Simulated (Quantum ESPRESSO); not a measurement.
Output of a Quantum ESPRESSO run (abridged):

```
     Message from routine setup:
     using ibrav=0 with symmetry is DISCOURAGED, use correct ibrav instead
     G-vector sticks info
     --------------------
     sticks:   dense  smooth     PW     G-vecs:    dense   smooth      PW
     Sum        1039     511    163                42499    15001    2465

     bravais-lattice index     =            0
     lattice parameter (alat)  =       6.8688  a.u.
     unit-cell volume          =     439.4031 (a.u.)^3
     number of atoms/cell      =            3
     number of atomic types    =            2
     number of electrons       =        28.00
     number of Kohn-Sham states=           18
     kinetic-energy cutoff     =      40.0000  Ry
     charge density cutoff     =     320.0000  Ry
     scf convergence threshold =      1.0E-10
     mixing beta               =       0.3000
     number of iterations used =            8  plain     mixing
     Exchange-correlation= SLA  PW   PBE  PBE
                           (   1   4   3   4   0   0   0)

     crystal axes: (cart. coord. in units of alat)
               a(1) = (   1.000000   0.000000   0.000000 )
               a(2) = (  -0.500000   0.866025   0.000000 )
               a(3) = (   0.000000   0.000000   1.565667 )

     reciprocal axes: (cart. coord. in units 2 pi/alat)
               b(1) = (  1.000000  0.577350 -0.000000 )
               b(2) = (  0.000000  1.154701  0.000000 )
               b(3) = (  0.000000 -0.000000  0.638705 )

     ./pt_pbe_v1.4.uspp.F.UPF
     Pseudo is Ultrasoft + core correction, Zval = 16.0
     Using radial grid of  985 points,  6 beta functions with:
     Q(r) pseudized with  8 coefficients,  rinner =    1.300   1.300   1.300
                                                       1.300   1.300

     ./se_pbe_v1.uspp.F.UPF
     Pseudo is Ultrasoft + core correction, Zval =  6.0
     Using radial grid of  877 points,  6 beta functions with:
     Q(r) pseudized with  8 coefficients,  rinner =    1.300   1.300   1.300
                                                       1.300   1.300

     atomic species   valence    mass     pseudopotential
     Pt               16.00   195.08400     Pt( 1.00)
     Se                6.00    78.97100     Se( 1.00)

     12 Sym. Ops., with inversion, found

   Cartesian axes

     site n.     atom                  positions (alat units)
         1        Pt     tau(   1) = (   0.0000000   0.0000000   0.0000000  )
         2        Se     tau(   2) = (   0.5000000   0.2886751   1.2127812  )
         3        Se     tau(   3) = (   0.0000000   0.5773503   0.3528857  )

     number of k points=    40
                       cart. coord. in units 2pi/alat
        k(    1) = (   0.0000000   0.0000000   0.0000000), wk =   0.0062500
        k(    2) = (   0.0000000   0.0000000   0.1277411), wk =   0.0125000
        k(    3) = (   0.0000000   0.0000000   0.2554822), wk =   0.0125000
   [... 37 lines left out ...]

     Dense  grid:    42499 G-vectors     FFT dimensions: (  40,  40,  64)

     Smooth grid:    15001 G-vectors     FFT dimensions: (  27,  27,  45)

     Initial potential from superposition of free atoms

     starting charge      27.4998, renormalised to      28.0000

     negative rho (up, down):  1.916E-01 0.000E+00

     Self-consistent Calculation

     iteration #  1     ecut=    40.00 Ry     beta= 0.30
     Davidson diagonalization with overlap
     ethr =  1.00E-02,  avg # of iterations =  3.7

     negative rho (up, down):  1.833E-01 0.000E+00

     total energy              =    -297.49714945 Ry
     estimated scf accuracy    <       1.89944296 Ry

     iteration #  2     ecut=    40.00 Ry     beta= 0.30
     Davidson diagonalization with overlap
     ethr =  6.78E-03,  avg # of iterations =  2.0

     negative rho (up, down):  1.832E-01 0.000E+00

     total energy              =    -297.93319070 Ry
     estimated scf accuracy    <       0.32567416 Ry

     iteration #  3     ecut=    40.00 Ry     beta= 0.30
     Davidson diagonalization with overlap
     ethr =  1.16E-03,  avg # of iterations =  2.0

     negative rho (up, down):  1.808E-01 0.000E+00

     total energy              =    -297.97022534 Ry
     estimated scf accuracy    <       0.02035850 Ry

   [... 7 blocks of this kind left out ...]

     iteration # 11     ecut=    40.00 Ry     beta= 0.30
     Davidson diagonalization with overlap
     ethr =  2.77E-11,  avg # of iterations =  3.6

     negative rho (up, down):  1.796E-01 0.000E+00

     total energy              =    -297.97222676 Ry
     estimated scf accuracy    <          9.6E-10 Ry

     iteration # 12     ecut=    40.00 Ry     beta= 0.30
     Davidson diagonalization with overlap
     ethr =  3.42E-12,  avg # of iterations =  3.6

     negative rho (up, down):  1.796E-01 0.000E+00

     End of self-consistent calculation

          k = 0.0000 0.0000 0.0000 (  1833 PWs)   bands (ev):

   -43.8274 -43.8274 -43.7747  -5.5205  -3.1231   3.1100   3.5427   3.5427
     5.9628   5.9628   7.5137   9.2019   9.2019   9.7442  12.2449  12.2449
    14.4510  14.4676

          k = 0.0000 0.0000 0.1277 (  1852 PWs)   bands (ev):

   -43.8274 -43.8274 -43.7748  -5.4625  -3.2620   3.3958   3.5466   3.5466
     5.9602   5.9602   7.5011   9.1536   9.1536   9.2020  12.3489  12.3489
    14.4754  15.2016

   [... 38 blocks of this kind left out ...]

     highest occupied, lowest unoccupied level (ev):     9.8066   10.3654

!    total energy              =    -297.97222682 Ry
     estimated scf accuracy    <          1.5E-11 Ry

     The total energy is the sum of the following terms:
     one-electron contribution =    -117.68794450 Ry
     hartree contribution      =      73.13323168 Ry
     xc contribution           =    -116.43707347 Ry
     ewald contribution        =    -136.98044053 Ry

     convergence has been achieved in  12 iterations

     negative rho (up, down):  1.796E-01 0.000E+00

     Forces acting on atoms (cartesian axes, Ry/au):

     atom    1 type  1   force =    -0.00000000    0.00000000    0.00000000
     atom    2 type  2   force =     0.00000000    0.00000000   -0.04260966
     atom    3 type  2   force =     0.00000000   -0.00000000    0.04260966

     Total force =     0.060259     Total SCF correction =     0.000007

     negative rho (up, down):  1.796E-01 0.000E+00
          total   stress  (Ry/bohr**3)                   (kbar)     P=      107.80
   0.00083362   0.00000000   0.00000000          122.63        0.00        0.00
   0.00000000   0.00083362   0.00000000            0.00      122.63        0.00
   0.00000000   0.00000000   0.00053125            0.00        0.00       78.15

   JOB DONE.
```

Q: Reconstruct the input of this run.

A: Other spellings and defaults could give the same log, and not every line can be read from it. The input that was run (DFT, PBE, plane waves, GBRV 1.5 ultrasoft (PBE) pseudopotentials):

```fortran
&control
   calculation = 'scf',
   prefix = 'PtSe2',
   outdir = './work',
   pseudo_dir = './',
   tprnfor = .true.,
   tstress = .true.,
/
&system
   ibrav = 0,
   nat = 3,
   ntyp = 2,
   ecutwfc = 40,
   ecutrho = 320,
   occupations = 'fixed',
   nbnd = 18,
/
&electrons
   conv_thr = 1e-10,
   mixing_beta = 0.3,
/
ATOMIC_SPECIES
Pt   195.0840  pt_pbe_v1.4.uspp.F.UPF
Se    78.9710  se_pbe_v1.uspp.F.UPF
ATOMIC_POSITIONS alat
Pt    0.00000000    0.00000000    0.00000000
Se    0.50000000    0.28867514    1.21278121
Se    0.00000000    0.57735027    0.35288566
K_POINTS automatic
8 8 5  0 0 0
CELL_PARAMETERS angstrom
   3.63478599     0.00000000     0.00000000
  -1.81739300     3.14781701     0.00000000
   0.00000000     0.00000000     5.69086400
```

The starting cell comes from a database of computed structures (which also holds hypothetical and non-ambient phases and stackings), without a prior relaxation at this level. Its lattice was rescaled by a random factor within 2.5 % of one. Spin-orbit coupling is off. With a pressure of about 11 GPa the cell is away from its equilibrium volume at this level. Forces in this geometry exceed 1 eV/Å.
